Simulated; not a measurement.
# Worked sum: energy of one form of Si over another

This concerns the energy of one form of Si over another. The value is E(A) − E(B), in meV per atom.

A: Si (P6₃/mmc), 4 atoms in the cell; this is a structure built by hand that this text hasn't matched to a measured one.
```
CELL_PARAMETERS angstrom
      4.12757     0.00000     0.00000
     -2.06378     3.57458     0.00000
      0.00000     0.00000     4.99429
ATOMIC_POSITIONS crystal
  Si 0.00000 0.00000 0.25000
  Si 0.00000 0.00000 0.75000
  Si 0.33333 0.66667 0.25000
  Si 0.66667 0.33333 0.75000
```

B: Si (diamond, Fd-3m), 2 atoms in the cell. Conventional cell: a = b = c = 5.4210 Å, α = β = γ = 90.00°.

Setting: static, neutral cells (PAW) whose structures rest at the PBE+D3(BJ) level. The program runs with its PAW set soft_1. Other levels take these structures. The lattices are those relaxed with PBE+D3(BJ), so at other levels the solids can be strained. No phonons were computed, so the higher form may be unstable once its symmetry is let go.

Total energies of the cells in eV, at zero smearing width. They compare only within one column; the weights balance every element.

```json
[
 {"cell": "A: Si (P6₃/mmc)", "atoms": "4", "weight": "+1", "r2SCAN+D4": "-2554.21362"},
 {"cell": "B: Si (diamond)", "atoms": "2", "weight": "−2", "r2SCAN+D4": "-1278.36985"}
]
```

r2SCAN+D4: (-2554.21362) − 2 × (-1278.36985) = 2.526 eV; dividing by 4 atoms gives 632 meV/atom.

What follows from the r2SCAN+D4 value: Against the thermal energy at 300 K, k_BT = 25.9 meV, the difference of 631.5 meV per atom is 24 k_BT. To turn the order at 1000 K, where k_BT = 86.2 meV, the higher one would need 7.3 k_B per atom more entropy.
